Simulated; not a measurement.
We look at the energy of the reaction as written. Reaction: 5 cell B + 44 C (graphite) → cell A. Negative: the products are lower in energy.

Cell A: a stack of composition Bi20C44 built on C (graphite, P6₃/mmc) (0001), with 44 atoms on that crystal's sites, 64 atoms, oblique cell of 4.93 × 23.51 Å (115.8 Å²), symmetry P1 within 0.02 Å, 6.7 Å thick under 15 Å of vacuum, in-plane vectors held at the crystal's, which may strain the added film; planes from bottom to top: C44 | Bi10 × 2, its two faces unlike (dipole correction applied), in two parts with no bond between them, 3.6 Å apart at the widest; spin state with PBE: run without spin, k-point mesh 7×2×1.
```yaml
crystal:
  lattice:
    - [4.92998, 0.00000, 0.00000]
    - [1.23250, 23.48219, 0.00000]
    - [0.00000, 0.00000, 22.02276]
  atoms:
    - { symbol: C, position: [0.51801, 0.93907, 0.35432] }
    - { symbol: C, position: [0.53321, 0.87849, 0.35448] }
    - { symbol: C, position: [0.01809, 0.93907, 0.35423] }
    - { symbol: C, position: [0.76040, 0.96939, 0.35419] }
    - { symbol: C, position: [0.79085, 0.84815, 0.35463] }
    - { symbol: C, position: [0.80602, 0.78757, 0.35483] }
    - { symbol: C, position: [0.29075, 0.84816, 0.35453] }
    - { symbol: C, position: [0.03323, 0.87848, 0.35443] }
    - { symbol: C, position: [0.33634, 0.66634, 0.35505] }
    - { symbol: C, position: [0.35145, 0.60572, 0.35510] }
    - { symbol: C, position: [0.83644, 0.66631, 0.35513] }
    - { symbol: C, position: [0.57878, 0.69665, 0.35505] }
    - { symbol: C, position: [0.06367, 0.75725, 0.35487] }
    - { symbol: C, position: [0.07883, 0.69665, 0.35502] }
    - { symbol: C, position: [0.56362, 0.75725, 0.35490] }
    - { symbol: C, position: [0.30594, 0.78755, 0.35474] }
    - { symbol: C, position: [0.60913, 0.57541, 0.35514] }
    - { symbol: C, position: [0.62419, 0.51482, 0.35505] }
    - { symbol: C, position: [0.10913, 0.57540, 0.35517] }
    - { symbol: C, position: [0.85154, 0.60574, 0.35524] }
    - { symbol: C, position: [0.88188, 0.48448, 0.35498] }
    - { symbol: C, position: [0.89689, 0.42390, 0.35487] }
    - { symbol: C, position: [0.38177, 0.48451, 0.35493] }
    - { symbol: C, position: [0.12426, 0.51482, 0.35504] }
    - { symbol: C, position: [0.42709, 0.30269, 0.35437] }
    - { symbol: C, position: [0.44216, 0.24210, 0.35414] }
    - { symbol: C, position: [0.92721, 0.30267, 0.35436] }
    - { symbol: C, position: [0.66950, 0.33300, 0.35449] }
    - { symbol: C, position: [0.15444, 0.39357, 0.35471] }
    - { symbol: C, position: [0.16955, 0.33300, 0.35450] }
    - { symbol: C, position: [0.65449, 0.39359, 0.35470] }
    - { symbol: C, position: [0.39682, 0.42390, 0.35474] }
    - { symbol: C, position: [0.69982, 0.21178, 0.35414] }
    - { symbol: C, position: [0.71487, 0.15120, 0.35404] }
    - { symbol: C, position: [0.19972, 0.21177, 0.35409] }
    - { symbol: C, position: [0.94221, 0.24209, 0.35421] }
    - { symbol: C, position: [0.24515, 0.02997, 0.35402] }
    - { symbol: C, position: [0.26035, 0.96938, 0.35417] }
    - { symbol: C, position: [0.74526, 0.02997, 0.35411] }
    - { symbol: C, position: [0.48761, 0.06030, 0.35402] }
    - { symbol: C, position: [0.97257, 0.12087, 0.35399] }
    - { symbol: C, position: [0.98764, 0.06029, 0.35401] }
    - { symbol: C, position: [0.47247, 0.12088, 0.35407] }
    - { symbol: C, position: [0.21487, 0.15119, 0.35406] }
    - { symbol: Bi, position: [0.40854, 0.42977, 0.52068] }
    - { symbol: Bi, position: [0.83011, 0.32232, 0.52104] }
    - { symbol: Bi, position: [0.90802, 0.32913, 0.65595] }
    - { symbol: Bi, position: [0.32727, 0.42141, 0.65529] }
    - { symbol: Bi, position: [0.41095, 0.22993, 0.51965] }
    - { symbol: Bi, position: [0.83138, 0.12229, 0.52131] }
    - { symbol: Bi, position: [0.91130, 0.12968, 0.65606] }
    - { symbol: Bi, position: [0.33118, 0.22189, 0.65434] }
    - { symbol: Bi, position: [0.41093, 0.03015, 0.51991] }
    - { symbol: Bi, position: [0.82853, 0.92194, 0.52082] }
    - { symbol: Bi, position: [0.91041, 0.92972, 0.65542] }
    - { symbol: Bi, position: [0.33085, 0.02182, 0.65455] }
    - { symbol: Bi, position: [0.40757, 0.82996, 0.52117] }
    - { symbol: Bi, position: [0.82533, 0.72175, 0.52011] }
    - { symbol: Bi, position: [0.90723, 0.72932, 0.65474] }
    - { symbol: Bi, position: [0.32752, 0.82144, 0.65578] }
    - { symbol: Bi, position: [0.40535, 0.62961, 0.52152] }
    - { symbol: Bi, position: [0.82746, 0.52219, 0.52025] }
    - { symbol: Bi, position: [0.90623, 0.52903, 0.65511] }
    - { symbol: Bi, position: [0.32562, 0.62128, 0.65615] }
```

Cell B: a slab of Bi (R-3m) cut along (1 0 -1 -2), 4 atoms, rectangular cell of 4.53 × 4.68 Å (21.2 Å²), symmetry Pmn2₁ within 0.02 Å, 3.6 Å thick under 16 Å of vacuum, in-plane vectors held at the crystal's; planes from bottom to top: Bi × 4; all atoms within 0.5 Å of the crystal's sites, in a cell too small to show a reconstruction; spin state with PBE: run without spin, k-point mesh 10×10×1.
```
Bi
1.0
    4.53207     0.00000     0.00000
    0.00000     4.68342     0.00000
    0.00000     0.00000    19.36846
Bi
4
Cartesian
  0.00000   0.00940   8.47219
  2.26603   2.07566   7.88601
  2.26603   2.35034  10.89628
  0.00000   4.41652  11.48243
```

Reference: C (graphite, P6₃/mmc), 88 atoms in the cell, the relaxed perfect crystal repeated, atoms not moved again, k-point mesh 7×2×5 on the run's own vectors.

All numbers come from an electronic-structure code, plane waves with PAW, the program's default PAW set, cutoff 420 eV, 500 eV for r2SCAN. The structures are at rest with PBE+D3(BJ), within the held lattices; other levels are single points on them. Neutral cells; Fermi-Dirac smearing of at most 0.10 eV in the solids, energies taken to zero width. The lattices are those relaxed with PBE+D3(BJ) or held as stated, so at other levels the solids can be strained, which adds to the spread. Larger cells are relaxed from a start prepared with the learned potential CHGNet, on a coarser mesh till forces fall under 0.03 eV/Å, which some starts already meet. A dispersion term (D3(BJ), or D4 for r2SCAN) was computed beside these levels and is taken off wherever the name lacks it. Static lattices, no vibrational contributions. Cells are local rest points, mostly with their start's symmetry. The runs are scalar-relativistic, without spin-orbit coupling. No correction for cell size. The cells' k-point meshes differ in density, so the last digit is unsettled.

Levels: PBE, PBE+D3(BJ), RPBE, r2SCAN, r2SCAN+D4.

Q: At which levels does the right-hand side lie lower?

A: downhill: PBE (-0.11), RPBE (-0.61); uphill: PBE+D3(BJ) (0.89), r2SCAN (0.17), r2SCAN+D4 (0.80) (values in eV; within 0.10 eV of zero counts as too close to call). The levels shown span 1.50 eV, from RPBE (-0.61) to PBE+D3(BJ) (0.89). They disagree on the sign.
